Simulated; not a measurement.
The reference is MoP (space group P-6m2, No. 187; a = 3.2064 Å, c = 3.1740 Å).

Now apply this change: every Mo is replaced by Re, then cell and atoms are relaxed.

Levels (PAW, earlier PAW set): PBEsol (420 eV, no spin-orbit coupling); PBEsol+SOC (420 eV, with spin-orbit coupling).

The geometry is relaxed with PBEsol.

| Property | Result |
|---|---|
| PBEsol pressure | 0.0 GPa |

Question: Predict the pressure from PBEsol+SOC.

Answer: The pressure goes from zero to 0.3 GPa.

Single points use the geometry relaxed with PBEsol. The spin-orbit shifts are approximate. No phonon test of stability was made. As relaxed here, ReP is a hypothetical phase, not in the database extracts checked. The runs without spin-orbit coupling are not spin-polarised. An odd electron count without spin: MoP.
